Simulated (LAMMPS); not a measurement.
Simulation of MoS2 (2H), 672 atoms, at 2100 K and 0 GPa, heated as the crystal.

All values are model results, not measurements: classical MD, pair style rebomos, file MoS.rebomos; code LAMMPS.

| Quantity | Value |
|---|---|
| state found | crystalline layers, intact within 21 ps, that slide over one another as wholes |
| density | 4.648 ± 0.005 g/cm³ |
| volume per atom | 19.06 ± 0.02 Å³ |
| enthalpy per atom | -6.663 ± 0.001 eV |
| first peak of g(r), Mo-S | 2.46 Å, height 7.6 |
| coordination number of Mo by S | 6.00 (counted to 3.10 Å) |
| coordination number of S by Mo | 3.00 (counted to 3.10 Å) |
| most common S-Mo-S angle | in the 3° bin centred on 82.5° (mean of all 103°) |
| most common Mo-S-Mo angle | in the 3° bin centred on 79.5° (mean of all 81°) |
| mean frequency of the velocity spectrum | 10.3 THz |
| cost | about 11 core-minutes (a rough figure) |

Potential: file MoS.rebomos of the LAMMPS distribution; its header cites Stewart J A and Spearot D E, Modelling Simul. Mater. Sci. Eng. 21.

States go by the mean squared displacement: a species diffuses where it passes 1.5 Å², still rises and gives D over 1e-6 cm²/s; a crystal has left its structure where atoms lie 0.35 Å off their sites on average or a cubic box changes its shape by 3 %. These tests alone give no clear phase here, since sliding layers carry Mo and S along equally without melting: every Mo keeps its six S.

Errors shown are sampling errors alone. The structure factor below comes from g(r) over a finite range, which smears out the crystal's Bragg peaks, so its smooth shape is no sign of a liquid.

```csv
q (1/Å),number structure factor
0.6800,0.243
0.8800,0.389
1.080,0.319
1.280,0.142
1.480,0.032
1.680,0.051
1.880,0.240
2.080,0.621
2.280,1.07
2.480,1.41
2.680,1.57
2.880,1.55
3.080,1.28
3.280,0.861
3.480,0.665
3.680,0.909
3.880,1.22
4.080,1.13
4.280,0.810
4.480,0.734
4.680,0.925
4.880,1.05
5.080,0.995
5.280,0.931
5.480,0.936
5.680,0.997
5.880,1.12
6.080,1.26
6.280,1.25
6.480,1.08
6.680,0.930
6.880,0.854
7.080,0.802
7.280,0.775
7.480,0.834
7.680,0.962
7.880,1.08
8.080,1.17
8.280,1.21
8.480,1.18
8.680,1.08
8.880,0.982
9.080,0.909
9.280,0.858
9.480,0.846
9.680,0.901
9.880,0.996
10.08,1.06
10.28,1.07
10.48,1.04
10.68,1.03
10.88,1.04
11.08,1.04
11.28,1.03
11.48,0.992
11.68,0.959
11.88,0.947
```
